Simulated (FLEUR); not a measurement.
Troubleshooting FLEUR: a failed run on Si₂SrPd₂ (I4/mmm, 5 atoms in the cell). The aim is a self-consistent single point with DFT, LDA (Vosko-Wilk-Nusair), all-electron FLAPW (FLEUR), scalar-relativistic valence.

Cell that was meant: a = 5.8027 Å, b = 5.8027 Å, c = 5.8027 Å, α = 136.40°, β = 136.40°, γ = 63.36°.

Part of the input:

```xml
   </comment>
   <calculationSetup>
      <cutoffs Kmax="3.8" Gmax="15.2" GmaxXC="15.2" numbands="0"/>
      <scfLoop itmax="5" minDistance="0.00001" maxIterBroyd="40" imix="Anderson" alpha="0.05" precondParam="0.0" spinf="2.0"/>
      <coreElectrons ctail="T" frcor="F" kcrel="0" coretail_lmax="0"/>
      <xcFunctional name="vwn" relativisticCorrections="F"/>
      <magnetism jspins="1"/>
```

Log, with long lists cut:

```
 Iteration:     1   Distance:      12.70816480 me/bohr^3
 Iteration:     2   Distance:       9.88019529 me/bohr^3
 Iteration:     3   Distance:       3.97785328 me/bohr^3
 Iteration:     4   Distance:       3.01139425 me/bohr^3
 Iteration:     5   Distance:       1.39515333 me/bohr^3
 Run finished successfully
 Stop message:
   all done

[file out, last iteration]
             iter=      5
[...]
          total density-effective poten   -2.2578745018E+04
          total charge density-energy d   -4.2018067926E+02
 Updated energy parameters for spin:           1
[...]
 fermi energy and band-weighting factors:

[...]
FERMIE:
   [... lines left out ...]
          first approx. to ef    (T=0)  :   0.348275 htr   (energy of the highest occ. eigenvalue)
FERHIS:  Fermi-Energy by histogram:
          bandgap                     :   0.000631 htr
          charge neutrality (T=0)     :   0.096000    (zero if the highest occ. eigenvalue is "entirely" occupied)
     EF_NEWTON:  Adjust Fermi-Energy by Newton-Method.
 Direct bandgap for spin            1 :    1.4380080286075625E-002  Htr
 ---->    free energy=                    -13839.1412794052 htr
   [... lines left out ...]
      extrapolation for T->0
 ---->    total electron energy=          -13839.1395570045 htr
 ***** TOTAL FORCES ON ATOMS *****
 TOTAL FORCE FOR ATOM TYPE=  1  X=  0.000   Y=  0.000   Z=  6.999
                       FX_TOT= 0.000000 FY_TOT= 0.000000 FZ_TOT=-0.031019
 TOTAL FORCE FOR ATOM TYPE=  2  X=  0.000   Y=  0.000   Z=  0.000
                       FX_TOT= 0.000000 FY_TOT= 0.000000 FZ_TOT= 0.000000
 TOTAL FORCE FOR ATOM TYPE=  3  X=  4.072   Y=  0.000   Z= -4.666
                       FX_TOT= 0.000000 FY_TOT= 0.000000 FZ_TOT= 0.000000
No new postions, force convergence required= 0.00001; max force distance= 0.03122
---->    distance of charge densities for spin  1                 it=    5:     1.395153 me/bohr**3
GENERALIZED ANDERSON MIXING: alpha=   0.05000 History-length=4
     ******* it=  5  is completed********
```

Question: Diagnose the run.

Answer: The fault is an iteration limit that is too low. The loop is cut before its threshold is met, so whatever is printed at the end is not self-consistent. To fix it, raise the limit well above the number of iterations that the loop needs. The run ended unconverged after 5 iterations.

The sound input it was made from differs as follows (other fixes are possible):
```diff
-      <scfLoop itmax="5" minDistance="0.00001" maxIterBroyd="40" imix="Anderson" alpha="0.05" precondParam="0.0" spinf="2.0"/>
+      <scfLoop itmax="80" minDistance="0.00001" maxIterBroyd="40" imix="Anderson" alpha="0.05" precondParam="0.0" spinf="2.0"/>
```

With that input, the run converged in 16 iterations: free energy E − TS -376582.1603 eV; Fermi level (on the code's own zero) 9.42 eV; largest force (vector length) 0.376 eV/Å (DFT, LDA (Vosko-Wilk-Nusair), all-electron FLAPW (FLEUR), scalar-relativistic valence).

On the sound input: the starting cell comes from a database of published, mostly measured structures (it also holds non-ambient and calculated ones), without a prior relaxation at this level. Spin polarisation is off. Values depend on the basis (sphere radii, cutoffs, local orbitals), which need not be converged. The log's line on a gap gives a spacing of levels on this mesh, which the program prints for metals too.
